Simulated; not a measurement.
Terminations of the (0001) surface of hcp Ru, measured from the surface 'clean 1x1'. Atoms come from or go to: Bi: rhombohedral Bi, Ga: alpha gallium, Nb: bcc Nb, Ru: hcp Ru, Sc: hcp Sc, Si: silicon, Sn: beta tin, Zn: hcp Zn. ΔE is the energy of forming the row's surface from that one (negative: more stable at these reservoirs); the vacuum level's shift is aligned on the shared bottom. No zero-point or thermal terms. These are constructed structures in small cells; real faces may alloy, dewet or reconstruct in larger ones, and not all known structures of the face are among them. Slabs of about 11 Å, Fermi-Dirac smearing of 0.1 eV. Bottom of the slabs: a bare face, its two planes held. Relaxed from the named starts with such symmetry as they have, on meshes of like density; energies extrapolated to zero smearing; spin only where a row says so; no spin-orbit coupling, no U. Brackets mark spin-polarised runs, whose order is one that fits the cell. A dash marks a value that is undefined for that row (no clear gap, or no work function of a gapped slab) or was not read reliably on its mesh.

Level of theory: PBE (plane waves to 420 eV, PAW).

```tsv
surface	atoms added per 1x1	ΔE per 1x1 (eV)	shift of the vacuum level (eV)	work function (eV)
one added row of Ru in 3	+0.333 Ru	0.34	-0.79	4.19
a pseudomorphic layer of Sn in the host's stacking	+1 Sn	…	-1.30	3.70
(√3x√3)R30° surface alloy, Bi on one Ru site of the top plane (3 Bi–Ru bonds broke)	+0.333 Bi, -0.333 Ru	-0.34	-1.05	3.92
one added row of Ru in 4	+0.25 Ru	…	-0.62	4.36
(√3x√3)R30° layer of Ga, one a cell, on the site that continues the host's stacking	+0.333 Ga	-0.25	-0.83	4.16
a pseudomorphic layer of Sc in the other hollow	+1 Sc	0.22	-0.89	4.09
(√3x√3)R30° surface alloy, Si on one Ru site of the top plane	-0.333 Ru, +0.333 Si	-0.50	-0.29	4.70
a layer of Zn in place of the third plane	-1 Ru, +1 Zn	0.00	-0.21	4.84
a pseudomorphic layer of Sc in the host's stacking	+1 Sc	0.16	-0.87	4.11
a layer of Ga in place of the third plane	+1 Ga, -1 Ru	…	-0.13	4.93
(√3x√3)R30° surface alloy, Ga on one Ru site of the top plane	+0.333 Ga, -0.333 Ru	-0.48	-0.22	4.75
a layer of Nb in place of the third plane	+1 Nb, -1 Ru	0.23	-0.25	4.80
```

Question: What belongs in the gaps?

Answer: 
- a pseudomorphic layer of Sn in the host's stacking, ΔE per 1x1 (eV): 0.46
- one added row of Ru in 4, ΔE per 1x1 (eV): 0.26
- a layer of Ga in place of the third plane, ΔE per 1x1 (eV): -0.08
